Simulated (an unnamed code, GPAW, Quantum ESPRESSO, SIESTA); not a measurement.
**One structure in several programs: CaAlSiH (P1, 4 atoms in the cell)**

Self-consistent single point.

```xyz
4
Lattice="4.1433 0.0000 0.0000 -2.0716 3.5882 0.0000 0.0000 0.0000 4.6982" Properties=species:S:1:pos:R:3 pbc="T T T"
Ca    -0.0173    -0.0036     4.6910
Al     2.0910     1.1813     2.1550
Si    -0.0077     2.3952     2.6650
H      2.0773     1.2114     0.3868
```

Shared settings, as the unnamed code writes them: kpoints.mp_grid.grid = 5 5 4; scf.occupations.method = fermi_dirac; scf.occupations.width = 0.0015 Ry. Potentials and cutoffs stand in the table.

```
code                                                                                                                                      model  pressure (GPa)  largest force (eV/Å)  gap on the mesh (eV)       cutoff
----------------  -----------------------------------------------------------------------------------------------------------------------------  --------------  --------------------  --------------------  -----------
Quantum ESPRESSO                                                                           PBEsol, GBRV 1.5 ultrasoft (PBESOL) pseudopotentials           -1.88                 0.332                 0.321        40 Ry
unnamed                                                                                                         PBEsol, PAW files made with PBE           -1.82                 0.331                 0.325      30.9 Ry
GPAW                                                                                      PBEsol, GPAW PAW datasets PBEsol (made by gpaw-setup)           -1.50                 0.333                 0.326       800 eV
SIESTA            GGA PBEsol, numerical atomic orbitals DZP, PseudoDojo PBEsol standard norm-conserving potentials (rewritten from UPF to PSML)            3.63                 0.420                 0.420  grid 400 Ry
```

Size of the force on each atom (eV/Å): Sizes of forces hide their directions.

| code | Ca1 | Al2 | Si3 | H4 |
|---|---|---|---|---|
| Quantum ESPRESSO | 0.076 | 0.332 | 0.270 | 0.044 |
| unnamed code | 0.076 | 0.331 | 0.270 | 0.042 |
| GPAW | 0.078 | 0.333 | 0.272 | 0.042 |
| SIESTA | 0.243 | 0.365 | 0.420 | 0.130 |

Gaps are read on the mesh. Another mesh or the band path gives a smaller gap, so these values are not converged in the mesh.

The spread over the programs that give each value: pressure within 5.51 GPa; largest force within 0.089 eV/Å; gap on the mesh within 0.099 eV.

SIESTA uses small atom-centred bases, whose incompleteness enters pressures, forces and empty levels differently from a plane-wave cutoff. The unnamed code's pressure is given at a fixed set of plane waves, as the other plane-wave codes print theirs. In the pressure, SIESTA (by 5.44) lies more than 1 GPa from the median of the plane-wave programs. In the force vectors, SIESTA (by 0.279) lies more than 0.08 eV/Å from the median of the plane-wave programs.

On the base mesh (8 8 6) the same programs gave: the unnamed code pressure -1.81 GPa, gap on the mesh 0.238 eV; Quantum ESPRESSO pressure -1.88 GPa, gap on the mesh 0.229 eV; GPAW pressure -1.50 GPa, gap on the mesh 0.239 eV; SIESTA pressure 3.63 GPa, gap on the mesh 0.285 eV.

The values differ from the base mesh's, so the mesh still matters here: the table compares the programs at equal settings.

The starting cell comes from a database of computed structures (which also holds hypothetical and non-ambient phases and stackings), without a prior relaxation at this level. Its atoms were displaced at random from the sites of space group no. 156.

Left out of this page: CP2K (on another mesh).

Keys are those of the unnamed code.
